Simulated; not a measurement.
Start of a relaxation of fcc Ag (0 0 1) on zinc-blende CuI (0 0 1) (film strained to the substrate, started from cuts of the bulks and a machine-learned relaxation; slabs Cu5I6 and Ag12, which can lie off the formulas), prepared with a machine-learned potential:

```yaml
crystal:
  lattice:
    - [4.29921, 0.00000, 0.00538]
    - [0.00000, 4.29921, 0.00303]
    - [-0.67800, 1.81307, 30.34923]
  atoms:
    - { symbol: Cu, position: [0.03247, 0.92020, 0.19185] }
    - { symbol: Cu, position: [0.51664, 0.46300, 0.09214] }
    - { symbol: Cu, position: [0.06451, 0.83752, 0.38938] }
    - { symbol: Cu, position: [0.54882, 0.37865, 0.29072] }
    - { symbol: Cu, position: [0.57400, 0.29597, 0.48874] }
    - { symbol: I, position: [0.02525, 0.44151, 0.14202] }
    - { symbol: I, position: [0.52522, 0.98647, 0.04014] }
    - { symbol: I, position: [0.05624, 0.35843, 0.34002] }
    - { symbol: I, position: [0.54002, 0.89965, 0.24126] }
    - { symbol: I, position: [0.08011, 0.25704, 0.53955] }
    - { symbol: I, position: [0.57144, 0.81619, 0.43885] }
    - { symbol: Ag, position: [0.28528, 0.88049, 0.69310] }
    - { symbol: Ag, position: [0.78484, 0.38113, 0.69310] }
    - { symbol: Ag, position: [0.77888, 0.91138, 0.63029] }
    - { symbol: Ag, position: [0.27712, 0.40947, 0.62956] }
    - { symbol: Ag, position: [0.30360, 0.82364, 0.82366] }
    - { symbol: Ag, position: [0.80314, 0.32318, 0.82372] }
    - { symbol: Ag, position: [0.79371, 0.85134, 0.75854] }
    - { symbol: Ag, position: [0.29366, 0.35121, 0.75865] }
    - { symbol: Ag, position: [0.32035, 0.76954, 0.95272] }
    - { symbol: Ag, position: [0.81598, 0.26588, 0.95278] }
    - { symbol: Ag, position: [0.81242, 0.79494, 0.88921] }
    - { symbol: Ag, position: [0.31116, 0.29601, 0.88919] }
```

The numbers are results of PBE (plane waves to 420 eV, PAW), not measurements. No spin–orbit coupling; the runs are not spin-polarised. Its k-point mesh 7×7×1, Fermi–Dirac width 0.05 eV.

Held fixed: cell quantities a, b, gamma; free forces relaxed under 0.04 eV/Å.

Question: What does it relax into, and how much energy is released?

Answer: The energy falls by 0.064 eV, and the end has space group P1.

```yaml
crystal:
  lattice:
    - [4.29896, -0.00010, 0.04696]
    - [-0.00009, 4.29917, 0.01822]
    - [-0.38413, 1.92049, 30.09719]
  atoms:
    - { symbol: Cu, position: [0.04561, 0.91733, 0.18964] }
    - { symbol: Cu, position: [0.54181, 0.46513, 0.08844] }
    - { symbol: Cu, position: [0.05290, 0.82266, 0.39203] }
    - { symbol: Cu, position: [0.54944, 0.37077, 0.29080] }
    - { symbol: Cu, position: [0.55141, 0.27573, 0.49319] }
    - { symbol: I, position: [0.04353, 0.44099, 0.13931] }
    - { symbol: I, position: [0.54342, 0.98792, 0.03861] }
    - { symbol: I, position: [0.05037, 0.34671, 0.34133] }
    - { symbol: I, position: [0.54671, 0.89445, 0.24029] }
    - { symbol: I, position: [0.05296, 0.23816, 0.54298] }
    - { symbol: I, position: [0.55339, 0.79849, 0.44230] }
    - { symbol: Ag, position: [0.30304, 0.89327, 0.69321] }
    - { symbol: Ag, position: [0.78845, 0.39406, 0.69317] }
    - { symbol: Ag, position: [0.79448, 0.91972, 0.62877] }
    - { symbol: Ag, position: [0.29490, 0.43166, 0.62908] }
    - { symbol: Ag, position: [0.30489, 0.83254, 0.82301] }
    - { symbol: Ag, position: [0.79398, 0.32800, 0.82300] }
    - { symbol: Ag, position: [0.80369, 0.86175, 0.75871] }
    - { symbol: Ag, position: [0.29154, 0.36112, 0.75869] }
    - { symbol: Ag, position: [0.29862, 0.76577, 0.95273] }
    - { symbol: Ag, position: [0.80719, 0.26942, 0.95285] }
    - { symbol: Ag, position: [0.80611, 0.79552, 0.88856] }
    - { symbol: Ag, position: [0.29642, 0.30167, 0.88848] }
```
